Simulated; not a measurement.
Adsorption energy and surface dipole of H on the 1x1 (110) surface of zinc-blende GaAs (cut with top plane As + Ga), one in a 1x1 cell, started at the site 'bridge As-Ga (span 5.0 Å)', worked from the runs' numbers; total energies count from the potentials' own zero.

Host crystal: zinc-blende GaAs, with a band gap (PBE, scalar-relativistic without spin-orbit coupling).

These are PBE (plane waves to 420 eV, PAW) values and carry that method's errors.

Model: 11-atom slab, 8.6 Å thick at the start under the adsorbate (thin: gaps and levels are the slab's own), 6x4x1 mesh, Fermi-Dirac 0.01 eV, dipole correction, 4 atoms held, the rest relaxed; no symmetry held; spin-polarised, ending with about 0.9 μB a cell, a value that depends on the mesh; orders that need a larger cell were not tried, no spin-orbit, no U, no dispersion correction. The slab shows no gap over 0.04 eV on its mesh. At the end it is bonded to As. In PBE it is, or lies within 0.03 eV of, the lowest of the starts that converged.

```csv
quantity,value
slab with the adsorbate,-43212.891 eV
"clean slab, same cell and mesh",-43197.620 eV
"reference, ½ H2(g)",-15.872 eV
area of the cell,23.34 Å²
change of the step from the bottom to the top vacuum level,-0.416 eV
```

Q: What is the adsorption energy against this reference?

A: E(slab + adsorbate) − E(slab) − E(reference) = 0.60 eV, so in this state the adsorbate is less stable than in the reference, at a coverage of 4.28 a nm².

Q: What dipole does adsorption add to the slab along the outward normal (Helmholtz relation, ε₀ = 0.005526 e/(V·Å))?

A: p = −ε₀·A·ΔV = 0.054 e·Å = 0.26 D; its positive end points to the vacuum, which lowers the vacuum level.
